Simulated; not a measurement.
Levels about the gap of amorphous Ti$_{20}$O$_{41}$Ba (62 atoms in a cell of 777 Å³, 3.74 g/cm³; zone centre alone, so wide bands show as single levels with stretches between that a denser mesh fills), at the geometry that PBE relaxed, where it gives 0.2 GPa on a denser mesh. The participation number counts the atoms over which a state spreads; weights are charges in smoothed Voronoi cells. The levels come from a single point, so bond lengths are those of that geometry. Method of the levels: PBE, scalar-relativistic without spin-orbit coupling. Sampling: the zone centre alone; Fermi-Dirac width 0.02 eV; no spin polarisation. At PBE the lowest empty level is localised (a band-tail or defect state), while the levels just above it alternate between more localised and more spread ones.

A CHGNet melt-quench gave the starting glass, which DFT then relaxed. O atoms were pushed apart under 1.9 Å during the dynamics, to hinder bonds among them. The hot cell started wider than the set density and was brought back towards it in steps. It is the lowest in DFT energy of 2 quenches. It is a model cell: composition and starting density were chosen by hand, and all elements were melted together. No dispersion term was used. Its density started from a set value of 3.74 and ended at 3.74 g/cm³. The quench (nominally 300 K/ps over its main leg) was far faster than any real one, so the model tends to hold more defects than a real film. Values belong to this one cell and scatter from quench to quench. The volume was held where the preparation left it and the shape relaxed, at a PBE pressure of 0.2 GPa.

| E - E(highest filled), eV | filling | participation number | largest on | weight O | weight Ti | weight Ba |
|---|---|---|---|---|---|---|
| -0.29 | filled | 20.5 | O, 3 neighbours | 0.91 | 0.09 | 0.00 |
| -0.25 | filled | 20.4 | O, 4 neighbours | 0.91 | 0.09 | 0.00 |
| -0.19 | filled | 20.9 | O, 2 neighbours | 0.92 | 0.07 | 0.00 |
| -0.15 | filled | 17.9 | O, 3 neighbours | 0.93 | 0.07 | 0.00 |
| -0.10 | filled | 21.2 | O, 3 neighbours | 0.93 | 0.06 | 0.00 |
| -0.04 | filled | 19.7 | O, 3 neighbours | 0.93 | 0.07 | 0.00 |
| 0.00 | filled | 14.1 | O, 3 neighbours | 0.93 | 0.07 | 0.00 |
| 2.70 | empty | 4.9 | Ti, 6 neighbours | 0.20 | 0.80 | 0.00 |
| 2.75 | empty | 16.7 | Ti, 6 neighbours | 0.22 | 0.78 | 0.00 |
| 2.78 | empty | 7.6 | Ti, 6 neighbours | 0.21 | 0.79 | 0.00 |
| 2.86 | empty | 17.6 | Ti, 5 neighbours | 0.20 | 0.80 | 0.00 |
| 2.89 | empty | 9.2 | Ti, 6 neighbours | 0.17 | 0.83 | 0.00 |
| 2.95 | empty | 20.4 | Ti, 6 neighbours | 0.19 | 0.81 | 0.00 |
| 3.02 | empty | 18.2 | Ti, 6 neighbours | 0.18 | 0.82 | 0.00 |

Most localised among these is the empty level at +2.70 eV, on a Ti atom, which has 6 neighbours (O 1.87 Å, O 1.96 Å, O 1.99 Å, O 2.01 Å, O 2.01 Å, O 2.08 Å).
